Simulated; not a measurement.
Start of a relaxation of ZnO-ML on MoS2 (MoS2 trigonal-prismatic (1H); ZnO-ML a predicted or substrate-bound sheet, here free; layers strained to one cell):

```yaml
crystal:
  lattice:
    - [3.15398, 0.00000, 0.00000]
    - [-1.57699, 2.73143, 0.00000]
    - [0.00000, 0.00000, 24.47000]
  atoms:
    - { symbol: S, position: [0.66667, 0.33333, 0.36780] }
    - { symbol: Mo, position: [0.33333, 0.66667, 0.43155] }
    - { symbol: S, position: [0.66667, 0.33333, 0.49530] }
    - { symbol: Zn, position: [0.66667, 0.33333, 0.63220] }
    - { symbol: O, position: [0.33333, 0.66667, 0.63220] }
```

Calculation: PBE (plane waves to 420 eV, PAW). Spin–orbit coupling is left out; the runs are not spin-polarised. Its k-point mesh 12×12×1, Fermi–Dirac width 0.01 eV. A dipole correction is on.

Without a dispersion term the force test is met over a range of spacings. Held fixed: the whole cell; free forces relaxed under 0.012 eV/Å.

Q: What does it relax into, and how much energy is released?

A: The energy falls by 0.007 eV, and the end has space group P3m1, which the start had and the run cannot lower; the largest move of an atom within the cell is 0.181 Å (O5).

```yaml
crystal:
  lattice:
    - [3.15398, 0.00000, 0.00000]
    - [-1.57699, 2.73143, 0.00000]
    - [0.00000, 0.00000, 24.47000]
  atoms:
    - { symbol: S, position: [0.66667, 0.33333, 0.36255] }
    - { symbol: Mo, position: [0.33333, 0.66667, 0.42682] }
    - { symbol: S, position: [0.66667, 0.33333, 0.49108] }
    - { symbol: Zn, position: [0.66667, 0.33333, 0.63901] }
    - { symbol: O, position: [0.33333, 0.66667, 0.63959] }
```
